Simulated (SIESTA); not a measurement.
# Short convergence ladders for TiB₂ (P6mm, 3 atoms in the cell)

```
TiB2
1.0
    1.50743    -2.61094     0.00000
    1.50743     2.61094     0.00000
    0.00000     0.00000     3.21385
Ti B
1 2
Direct
  0.00000   0.00000   0.01556
  0.33333   0.66667   0.50000
  0.66667   0.33333   0.50000
```

Base method: GGA PBE, numerical atomic orbitals DZP, PseudoDojo PBE standard norm-conserving potentials (rewritten from UPF to PSML) run with SIESTA.

Base settings: XC.functional = GGA; XC.authors = PBE; potentials = PseudoDojo PBE standard; PAO.BasisSize = DZP; PAO.EnergyShift = 0.01 Ry; MeshCutoff = 300 Ry; kgrid.MonkhorstPack = 6 6 5; OccupationFunction = FD; ElectronicTemperature = 0.1 eV; MaxSCFIterations = 150.

Core times come from one kind of shared machine, to one figure; runs under 30 s give none.

**Shifted k-point meshes**

Only quantities that move along the ladder and can be compared are tabulated.

```tsv
kgrid.MonkhorstPack	free energy less the last step's (meV/atom)	pressure (GPa)	largest difference of a force vector from the last step's (eV/Å)	core time / last (rough)
2 2 2 shifted by 0.5 0.5 0.5	-116.54	2.47	1.607	–
3 3 3 shifted by 0.5 0.5 0.5	21.57	4.36	0.296	0.2
4 4 4 shifted by 0.5 0.5 0.5	-6.49	3.59	0.047	0.2
5 5 5 shifted by 0.5 0.5 0.5	-4.33	3.66	0.037	0.2
16 16 13 shifted by 0.5 0.5 0.5	0.00	3.75	0.000	1
```

Coarsest kgrid.MonkhorstPack that holds the free energy within 5 meV/atom: not settled: the last two steps still differ by 4.3 meV/atom, over half the tolerance, so the ladder does not show it.

Coarsest kgrid.MonkhorstPack that holds the pressure within 0.5 GPa of the last step, with all finer ones: 4 4 4 shifted by 0.5 0.5 0.5, at about 0.2 of the last step's time; the step before is off by 0.61 GPa.

Coarsest kgrid.MonkhorstPack that holds the forces within 0.02 eV/Å: not settled: the last two steps still differ by 0.037 eV/Å, over half the tolerance, so the ladder does not show it.

**The k-point mesh at a smearing width of 0.05 eV**

In this ladder: ElectronicTemperature = 0.05 eV.

The second cell is the first with its lattice scaled by 0.98.

Only quantities that move along the ladder and can be compared are tabulated.

| kgrid.MonkhorstPack | free energy less the last step's (meV/atom) | energy of the compressed cell less the first (meV/atom) | pressure (GPa) | largest difference of a force vector from the last step's (eV/Å) | core time / last (rough) |
|---|---|---|---|---|---|
| 5 5 4 | 8.61 | 39.30 | 3.94 | 0.066 | 0.1 |
| 8 8 6 | -0.89 | 38.48 | 3.68 | 0.008 | 0.2 |
| 11 11 9 | 0.02 | 38.55 | 3.70 | 0.004 | 0.2 |
| 14 14 11 | -0.03 | 38.54 | 3.70 | 0.001 | 0.4 |
| 20 20 16 | 0.00 | 38.53 | 3.70 | 0.000 | 1 |

Coarsest kgrid.MonkhorstPack that holds the free energy within 0.5 meV/atom of the last step, with all finer ones: 11 11 9, at about 0.2 of the last step's time; the step before is off by 0.89 meV/atom.

Coarsest kgrid.MonkhorstPack that holds the forces within 0.005 eV/Å of the last step, with all finer ones: 11 11 9, at about 0.2 of the last step's time; the step before is off by 0.008 eV/Å.

Coarsest kgrid.MonkhorstPack that holds the pressure within 0.2 GPa of the last step, with all finer ones: 8 8 6, at about 0.2 of the last step's time; the step before is off by 0.24 GPa.

The energy difference between the two cells stays within 1 meV/atom of the last step's from 5 5 4 on, the total only from 8 8 6 on: much of the error is common to both cells and cancels.

**The SCF threshold**

In this ladder: SCF.DM.Tolerance = default; SCF.DM.Converge = false; SCF.H.Converge = false; SCF.FreeE.Converge = true.

The mesh stays at the base's, so the ladder's end is converged at best in this setting alone.

Only quantities that move along the ladder and can be compared are tabulated.

```csv
SCF.FreeE.Tolerance,free energy less the last step's (meV/atom),pressure (GPa),largest difference of a force vector from the last step's (eV/Å),core time / last (rough)
1.0E-01 eV,34.61,3.74,0.033,–
1.0E-03 eV,0.00,4.05,0.000,0.2
1.0E-05 eV,0.00,4.05,0.000,0.2
1.0E-12 eV,0.00,4.04,0.000,1
```

Coarsest SCF.FreeE.Tolerance that holds the pressure within 0.1 GPa of the last step, with all finer ones: 1.0E-03 eV, at about 0.2 of the last step's time; the step before is off by 0.30 GPa.

Coarsest SCF.FreeE.Tolerance that holds the forces within 0.01 eV/Å of the last step, with all finer ones: 1.0E-03 eV, at about 0.2 of the last step's time; the step before is off by 0.033 eV/Å.

Coarsest SCF.FreeE.Tolerance that holds the free energy within 5 meV/atom of the last step, with all finer ones: 1.0E-03 eV, at about 0.2 of the last step's time; the step before is off by 35 meV/atom.

On the base run: the starting cell has typed, rounded lattice constants, without a prior relaxation at this level. Its lattice was rescaled by up to half a per cent. One atom was moved a little off its site on purpose. Spin polarisation is off. Values carry the incompleteness of an atom-centred basis. In the base run, with a pressure of about 4 GPa the cell is away from its equilibrium volume at this level. Without a gap this mesh is coarse (it stands for a supercell whose shortest vector is 16 Å).
